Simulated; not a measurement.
The reference is BN in the wurtzite structure (space group P6_3mc, No. 186; a = 2.555 Å, c = 4.225 Å). Axes: x lies along a and z along c of the hexagonal cell.

Structures relaxed with PBE, spin-orbit coupling left out.

Base:

Simulated powder pattern, Cu Kα, λ = 1.54184 Å (kinematic, ideal powder, no thermal factors, no anomalous dispersion; the 8 strongest lines at most, above 2 %, up to 2θ = 90°):

```json
[
 {"2θ (°)": "40.79", "I/Imax (%)": "100", "hkl": "(100)"},
 {"2θ (°)": "42.81", "I/Imax (%)": "59", "hkl": "(002)"},
 {"2θ (°)": "46.33", "I/Imax (%)": "75", "hkl": "(101)"},
 {"2θ (°)": "60.61", "I/Imax (%)": "23", "hkl": "(102)"},
 {"2θ (°)": "74.25", "I/Imax (%)": "42", "hkl": "(110)"},
 {"2θ (°)": "80.93", "I/Imax (%)": "42", "hkl": "(103)"},
 {"2θ (°)": "88.36", "I/Imax (%)": "6.6", "hkl": "(200)"},
 {"2θ (°)": "89.71", "I/Imax (%)": "26", "hkl": "(112)"}
]
```

After one change:

Simulated powder pattern, Cu Kα, λ = 1.54184 Å (kinematic, ideal powder, no thermal factors, no anomalous dispersion; the 8 strongest lines at most, above 2 %, up to 2θ = 90°):

| 2θ (°) | I/Imax (%) |
|---|---|
| 40.22 | 100 |
| 40.79 | 49 |
| 42.81 | 85 |
| 45.82 | 75 |
| 46.33 | 35 |
| 73.87 | 41 |
| 80.55 | 41 |
| 89.35 | 25 |

Task: Name the change that was made.
A) uniaxial strain ε_xx = +2.40 %
B) uniaxial strain ε_xx = +0.60 %
C) uniaxial strain ε_xx = +1.20 %
D) uniaxial strain ε_xx = +1.80 %

Result: D, uniaxial strain ε_xx = +1.80 %. Its volume per atom is 6.08 Å³ against 5.97 Å³, and its space group is Cmc2_1 (No. 36).

Stability against distortions was not tested.
